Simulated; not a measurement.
Results of r²SCAN (plane waves, PAW) for CuZn (Pm-3m, No. 221, 2 atoms in the cell; start mp-1215462).

The run printed, among other lines:

```
WARN 8 symmetry operations that the atoms keep within the bar at which the run's group was sought (crystal.symmetry.tolerance 1.0e-5, or twice it) were not …
WARN output.stress: scf.convergence.dr2_threshold = 1e-7 eV (the SCF's general default) is looser than the 2e-10 eV advised for a printed stress (1e-10 eV for …
Relaxation: its limit of steps is 80 (relax.max_steps)
Crystal: 2 atoms, lattice volume = 25.363 Å³
Basis set: ecut = 560 eV, 751 PW (Γ), exchange–correlation on 72×72×72 points (27 copies of the dense FFT grid, shifted against one another)
Bands: 20, of which v1, the nominal top of the filled ones, is band 16 counted from 1 (15 counted from 0)
Symmetry: 8 space group operations
Space group: Cmmm (ITA 65), of the structure as read, at distance tolerance 2.9e-5 Å
k-points: 1064 of 6776
Functional: x = r2scan, c = r2scan; τ floored in thin density (d = 2e-4 eV/Å³)
SCF iter   1: F=—  HF=-9957.155742 eV  |F-HF|=—  |Δ(HF+E_count)|=         —  Δρ=3.34e-2  dr2=1.56e-1  dr2_τ=2.11e-3
SCF iter   2: F=—  HF=-9957.138441 eV  |F-HF|=—  |Δ(HF+E_count)|=   1.73e-2  Δρ=1.20e-2  dr2=1.65e-2  dr2_τ=1.28e-3
  ...
SCF 1 converged in 8 iterations: F = -9957.125339 eV  dr2 = 3.92e-8
relax step   1: F+E_penalty+E_count = -9957.12533871 eV  Δ(F+E_penalty+E_count) = +0.000e0 eV  max|allowed force component| = 1.972e-31 eV/Å  Δτ_max = 0.0000 Å  (8 SCF iters, accepted)
Crystal: 2 atoms, lattice volume = 25.363 Å³
Initial density: handed on by an earlier stage of this run
SCF iter   1: F=—  HF=-9957.125339 eV  |F-HF|=—  |Δ(HF+E_count)|=         —  Δρ=1.76e-5  dr2=3.92e-8  dr2_τ=1.55e-10
SCF iter   2: F=-9957.125339 eV  HF=-9957.125339 eV  |F-HF|=2.77e-8  |Δ(HF+E_count)|=   3.26e-9  Δρ=1.04e-5  dr2=1.64e-8  dr2_τ=1.65e-10
SCF 2 converged in 2 iterations: F = -9957.125339 eV  dr2 = 1.64e-8
SCF converged after 2 iterations
Free energy (F): -9957.125339 eV
Internal energy: -9957.121754 eV  (E = F + TS)
E sigma→0 (E₀):  -9957.123546 eV
Fermi energy:    14.448905 eV
--- Forces (eV/Å), atoms counted from 1 ---
  atom   1  Zn     0.00000000     0.00000000     0.00000000
  atom   2  Cu     0.00000000     0.00000000     0.00000000
--- Stress (GPa, compression-positive) ---
       -2.514125       0.000000       0.000000
        0.000000      -2.517770       0.000000
        0.000000       0.000000      -2.563512
  P = ⅓ Tr σ = -2.5318 GPa (-25.318 kbar)
```

Task: Write an input file that could have produced this run (the log leaves some choices open).

Result: Several could match; the one computed here: 
Input:
```yaml
crystal:
  lattice:
    - [2.0777079945, -2.0777492966, 0.0]
    - [2.0777079945, 2.0777492966, 0.0]
    - [0.0, 0.0, 2.9376555685]
  atoms:
    - { symbol: Zn, position: [0.5, 0.5, 0.5] }
    - { symbol: Cu, position: [0.0, 0.0, 0.0] }
basis:
  ecutwfc: 560
  ecutrho_ratio: 4
  xc_grid: 3
kpoints:
  mp_grid: { grid: [22, 22, 14] }
hamiltonian:
  xc: r2scan
  dispersion: none
  pseudopotentials: { kind: paw }
scf:
  occupations: { method: fermi_dirac, width: 0.05 }
output:
  forces: true
  stress: true
  eigenvalues: true
relax:
  f_tol: 0.004
  escape_saddle: false
  max_steps: 80
```

The cell is one volume of an energy–volume scan, off the minimum.

The PAW data were made under PBE.

Note: the run has no spin polarisation, so it can have missed a magnetic state. Note: the relaxation could not lower the start's symmetry, so the cell can be a saddle point above a distorted one.

It cost very roughly 2.7 core-minutes of CPU time.

A start named mp-… is a Materials Project structure, which need not be a measured phase.
